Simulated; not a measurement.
Consider BeSe in the zinc blende structure (space group F-43m, No. 216; a = 5.129 Å). Axes: x, y, z lie along the cube axes.

Perturbation: compressive biaxial strain of 0.65 % in the plane normal to [001], as in epitaxy on a mismatched substrate; the out-of-plane cell vector and the atoms relax.

Levels (PAW): PBEsol (420 eV, no spin-orbit coupling); r2SCAN (500 eV, no SOC); HSE06 (420 eV, without spin-orbit coupling).

At the geometry relaxed with PBEsol, these levels gave the following band gaps, in shuffled order: (a) 3.02 eV, (b) 3.38 eV, (c) 2.40 eV.

Q: Match each gap to its level.

A: (a) r2SCAN; (b) HSE06; (c) PBEsol.

Single points use the geometry relaxed with PBEsol. HSE06 gaps are upper bounds (no full band path). Whether these cells are dynamically stable was not tested.
